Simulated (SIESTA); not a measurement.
A user runs SIESTA on LaI (P1, 4 atoms in the cell) and asks whether the run is sound. The aim is a self-consistent single point with DFT, GGA PBEsol, numerical atomic orbitals DZP, PseudoDojo PBEsol standard norm-conserving potentials (rewritten from UPF to PSML).

Cell that was meant: a = 3.9791 Å, b = 3.9791 Å, c = 9.7743 Å, α = 90.00°, β = 90.00°, γ = 120.00°.

Part of the input:

```
XC.authors                   PBEsol
PAO.BasisSize                DZP
PAO.EnergyShift              0.01 Ry
MeshCutoff                   30 Ry
%block kgrid.MonkhorstPack
    6   0   0  0.5
    0   6   0  0.5
```

Log, with long lists cut:

```
reinit: Reading from file input.fdf

reinit: System Name: LaI
reinit: System Label: lai

   [... lines left out ...]
       -1.989550    3.446002    0.000000
        0.000000    0.000000    9.774260

outcell: Cell vector modules (Ang)   :    3.979100    3.979100    9.774260
outcell: Cell angles (23,13,12) (deg):     90.0000     90.0000    120.0000
outcell: Cell volume (Ang**3)        :    134.0245
new_DM -- step:     1
Initializing Density Matrix...

Attempting to read DM from file... Failed...
DM filled with atomic data:

InitMesh: MESH = 12 x 12 x 36 = 5184
InitMesh: Mesh cutoff (required, used) =    30.000    33.515 Ry

stepf: Fermi-Dirac step function
        iscf     Eharris(eV)        E_KS(eV)     FreeEng(eV)     dDmax    Ef(eV) dHmax(eV)
   scf:    1    -2610.296108    -2615.466034    -2615.516869  1.589064 -3.274464  2.266637
   scf:    2    -2616.161211    -2615.843340    -2615.894585  0.056656 -3.200631  1.282110
   scf:    3    -2616.088668    -2616.012349    -2616.064919  0.074045 -3.140114  1.149093
   scf:    4    -2616.072266    -2616.057270    -2616.110004  0.029239 -3.132360  0.460318
   scf:    5    -2616.079000    -2616.069897    -2616.123691  0.031935 -3.156448  0.061396
   [... 6 lines left out ...]
   scf:   12    -2616.070176    -2616.070175    -2616.123946  0.000026 -3.159846  0.000268
   scf:   13    -2616.070176    -2616.070176    -2616.123946  0.000016 -3.159798  0.000200
   scf:   14    -2616.070176    -2616.070176    -2616.123946  0.000012 -3.159765  0.000152
   scf:   15    -2616.070176    -2616.070176    -2616.123946  0.000008 -3.159742  0.000114
SCF Convergence by DM+H criterion
max |DM_out - DM_in|         :     0.0000078605
max |H_out - H_in|      (eV) :     0.0001144029
SCF cycle converged after 15 iterations

Using DM_out to compute the final energy and forces

siesta: E_KS(eV) =            -2616.0702

siesta: E_KS - E_eggbox =     -2616.0702

siesta: Atomic forces (eV/Ang):
     1    0.151552    0.372702   -0.016790
     2   -0.201747   -0.399852   -0.035252
     3   -0.136139    0.138185   -0.045322
     4    0.085036   -0.160177    0.201335
   Tot   -0.101298   -0.049141    0.103971
   Max    0.399852
   Res    0.199393    sqrt( Sum f_i^2 / 3N )
   Max    0.399852    constrained

Stress tensor Voigt[x,y,z,yz,xz,xy] (kbar):       30.64       35.86       24.32        0.02       -0.51        1.88
   [... lines left out ...]
siesta: FreeEng =     -2616.123946
siesta: Cell volume =        134.024522 Ang**3
siesta:         -30.27421536        -27.51384911  kBar
   [... lines left out ...]
   4  6.683   1.632   0.125   1.501   1.467   1.488   0.108   0.075   0.114
              0.027   0.036   0.050   0.033   0.026

mulliken: Qtot =       36.000

Mulliken Atomic Populations:
Atom #   charge [q] valence [e]  Species
     1    -0.308516   11.308516  La
     2    -0.322255   11.322255  La
     3     0.313781    6.686219  I
     4     0.316990    6.683010  I
 Total     0.000000
```

Q: Can these results be used? Check the input.

A: The run is not sound. The fault is a real-space grid far too coarse for these potentials. MeshCutoff sets the grid for the density and potential, not the orbital basis. A sign of it in the log is that the atomic forces do not sum to zero. To fix it, restore the cutoff that the potentials need and check convergence. The run converged in 15 iterations without an error; against the sound input the free energy rises by 15.1 meV/atom, the pressure goes from -2.41 to -3.03 GPa, the largest force goes from 0.279 to 0.449 eV/Å and the gap on the mesh hardly changes (0.328 to 0.336 eV).

The sound input it was made from differs as follows (other fixes are possible):
```diff
-MeshCutoff                   30 Ry
+MeshCutoff                   400 Ry
```

With that input, the run converged in 15 iterations: free energy E − TS -2616.1844 eV; top of the valence band (on the code's own zero) -3.31 eV; gap on the k-point mesh 0.33 eV; pressure -2.41 GPa; largest force (vector length) 0.279 eV/Å (DFT, GGA PBEsol, numerical atomic orbitals DZP, PseudoDojo PBEsol standard norm-conserving potentials (rewritten from UPF to PSML)).

On the sound input: the starting cell comes from a database of computed structures (which also holds hypothetical and non-ambient phases and stackings), without a prior relaxation at this level. Its atoms were displaced at random from the sites of space group no. 194. Spin-orbit coupling is off. Values carry the incompleteness of an atom-centred basis. The shifted mesh does not hold Γ, so a gap read on it misses any band edge there.
